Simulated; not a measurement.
The reference is Mo in the bcc (W type) structure (space group Im-3m, No. 229; a = 3.1607 Å).

Now apply this change: a hydrostatic pressure of 100 GPa.

Levels (PAW): PBE (420 eV, without spin-orbit coupling); r2SCAN (500 eV, no spin-orbit coupling).

The geometry is relaxed with PBE.

```
Quantity         Result
------------  ---------
PBE pressure  100.0 GPa
```

Q: Predict the pressure from r2SCAN.

A: The pressure drops by 2.1 GPa to 97.9 GPa.

Single points use the geometry relaxed with PBE. Their cutoffs differ, which shifts pressures a little. Load acts through the strain it causes; cell and atoms are relaxed under it. Stability against distortions was not tested. Competing high-pressure phases were not computed. The final runs are not spin-polarised.
